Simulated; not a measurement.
Take Mo in the bcc (W type) structure (space group Im-3m, No. 229; a = 3.1506 Å) as the base.

Level of theory: Kohn–Sham DFT with the r2SCAN functional, run with PAW and 500 eV plane waves, without spin-orbit coupling.

One change was made to it. Results:

```tsv
quantity	base	after
lattice parameter a	3.151 Å	3.090 Å
band gap	zero	zero
```

Problem. What was done to the base?
(A) P = 18 GPa
(B) P = 30 GPa
(C) P = 1.8 GPa
(D) P = 4.2 GPa

Solution. A, P = 18 GPa. For comparison, the lattice parameter a in the other runs: P = 1.8 GPa gives 3.144 Å; P = 4.2 GPa gives 3.135 Å; P = 30 GPa gives 3.056 Å.

Each relaxation kept the symmetry of its starting cell; stability was not tested. Real Mo stays bcc throughout this pressure range.
